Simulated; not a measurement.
Starting geometry of a relaxation of a model of amorphous In24O37Ba, as a machine-learned potential (CHGNet) left it. It is a model cell: composition and starting density were chosen by hand, and all elements were melted together.

```
CELL_PARAMETERS angstrom
      9.62398     0.00000     0.00000
      0.00000     9.62398     0.00000
      0.00000     0.00000     9.62398
ATOMIC_POSITIONS crystal
  In 0.31314 0.45049 0.50970
  In 0.37804 0.99006 0.00110
  In 0.86359 0.23153 0.81980
  In 0.90857 0.75267 0.29722
  In 0.82345 0.92603 0.60576
  In 0.97795 0.53483 0.61022
  In 0.63260 0.51625 0.30696
  In 0.54284 0.17251 0.65458
  In 0.08282 0.87945 0.86638
  In 0.56653 0.31634 0.00950
  In 0.89431 0.55359 0.97594
  In 0.24192 0.63732 0.16508
  In 0.51195 0.86200 0.31926
  In 0.50431 0.84271 0.66281
  In 0.25839 0.60687 0.83511
  In 0.14248 0.15432 0.59979
  In 0.62949 0.53458 0.69643
  In 0.16896 0.82084 0.51944
  In 0.35806 0.23156 0.27486
  In 0.57240 0.69091 0.02083
  In 0.16267 0.27286 0.99182
  In 0.77284 0.95720 0.00886
  In 0.03053 0.40727 0.27775
  In 0.11630 0.99969 0.22478
  O  0.69873 0.74758 0.66175
  O  0.56125 0.30696 0.24913
  O  0.89351 0.98050 0.81483
  O  0.19962 0.95162 0.69250
  O  0.54219 0.35008 0.78670
  O  0.45721 0.66037 0.20763
  O  0.26447 0.78460 0.98397
  O  0.00899 0.60440 0.16774
  O  0.35466 0.22142 0.52221
  O  0.89679 0.95723 0.19809
  O  0.03554 0.65992 0.82790
  O  0.76493 0.16715 0.63273
  O  0.25869 0.47682 0.00202
  O  0.69665 0.72824 0.31414
  O  0.73058 0.17035 0.98423
  O  0.48447 0.01259 0.79624
  O  0.52853 0.48990 0.50723
  O  0.38635 0.79618 0.48971
  O  0.47660 0.66102 0.81576
  O  0.13398 0.21619 0.23419
  O  0.35022 0.00933 0.24705
  O  0.14318 0.79566 0.30099
  O  0.96341 0.35326 0.04602
  O  0.01170 0.02000 0.47577
  O  0.20820 0.60620 0.62070
  O  0.15160 0.03952 0.00400
  O  0.61595 0.98898 0.49357
  O  0.78041 0.74354 0.97862
  O  0.84152 0.44770 0.38641
  O  0.07935 0.24888 0.78581
  O  0.56676 0.90958 0.08801
  O  0.83287 0.45921 0.76178
  O  0.95468 0.73933 0.52259
  O  0.08798 0.36444 0.51443
  O  0.67713 0.49781 0.06565
  O  0.37743 0.21164 0.03600
  O  0.25891 0.45331 0.29866
  Ba 0.77986 0.17279 0.34650
```

These are PBE, scalar-relativistic without spin-orbit coupling (plane waves to 420 eV, PAW) values and carry that method's errors. Sampling: the zone centre alone; Fermi-Dirac width 0.02 eV; no spin polarisation. The cell may change its shape at fixed volume.

Cut-offs for bonds: In-In 3.12 Å, In-O 2.76 Å, In-Ba 3.93 Å, O-O 1.58 Å, O-Ba 3.37 Å, Ba-Ba 4.73 Å. Two cations that share two anions don't count as bonded, nor two that share one unless they lie closer than In-In 3.04 Å, In-Ba 3.82 Å, Ba-Ba 4.60 Å.

**Question.** What does the relaxation do?

**Answer.** The energy falls by 20 meV/atom in 21 steps, and the largest force component goes from 0.27 to 0.023 eV/Å. The run converged. Stress components of up to 0.4 GPa stay. Mean coordination at one set of cut-offs (metal atoms count anions alone where O, N, F or Cl are present): In 5.54 to 5.42, O 3.76 to 3.68, Ba 6.00 to 6.00.

**Question.** Which 6 atoms move most, and how (Å, apart from the cell's own change and a common shift)?

**Answer.** 
```csv
atom,dx,dy,dz
O48,0.51,0.17,-0.27
O39,-0.28,0.03,-0.49
In5,-0.27,-0.44,0.04
O47,-0.13,-0.15,-0.47
In4,-0.07,0.07,-0.50
In14,-0.42,-0.01,0.20
```
